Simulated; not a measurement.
Here is the system:

End structure of the (100) surface of rutile SnO2 in its 1x1 cell (cut with top plane Sn, bottom plane Sn), relaxed from an ideal cut (the real face may reconstruct), outermost plane spacing 0.93 Å in the ideal cut (one of several cuts of this face), with 1 Sn a cell over the bulk's ratio:

```xyz
16
Lattice="3.2384 0.0000 0.0000 0.0000 4.8274 0.0000 0.0000 0.0000 28.5000" Properties=species:S:1:pos:R:3 pbc="T T T"
Sn     1.6192     2.4199     8.1545
O      0.0000     1.3842     9.0416
O      1.6192     3.8767     9.7053
Sn     0.0000     0.0118    10.6282
O      1.6192     0.9773    11.5361
O      0.0000     3.3764    12.1195
Sn     1.6192     2.4302    13.0428
O      0.0000     1.4857    13.9662
O      1.6192     3.8995    14.5338
Sn     0.0000     0.0165    15.4572
O      1.6192     0.9627    16.3805
O      0.0000     3.3910    16.9639
Sn     1.6192     2.4255    17.8718
O      0.0000     1.4630    18.7947
O      1.6192     3.7979    19.4584
Sn     0.0000     0.0062    20.3455
```

Model: 16-atom slab, O10Sn6, 12.1 Å thick at the start, 8x5x1 mesh, Fermi-Dirac 0.025 eV, dipole correction, all atoms relaxed; symmetry of the start imposed; no spin, no spin-orbit, no U.

What is the computed electron affinity (the ionisation potential less the bulk band gap) (PBE)?

5.23 eV

What is the computed ionisation potential (bulk valence edge below the top vacuum level) (PBE)?

5.91 eV
